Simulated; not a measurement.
Results of PBE-D4 (PAW) for Hg (R-3m, No. 166).

Run with plane-wave cutoff 520 eV, 20×20×20 k mesh, Fermi–Dirac smearing 0.05 eV, scalar-relativistic PAW data made under PBE.

The cell is scaled about its equilibrium volume:

Shape and atoms are relaxed at each volume.

```tsv
V (Å³/atom)	P (GPa)	c (Å)	a (Å)
24.299	1.05	6.684	3.549
24.805	0.47	6.648	3.595
25.312	0.01	6.610	3.642
25.818	-0.32	6.543	3.697
26.324	-0.66	6.496	3.747
```

Note: the relaxation could not lower the start's symmetry, so the cell can be a saddle point above a distorted one.
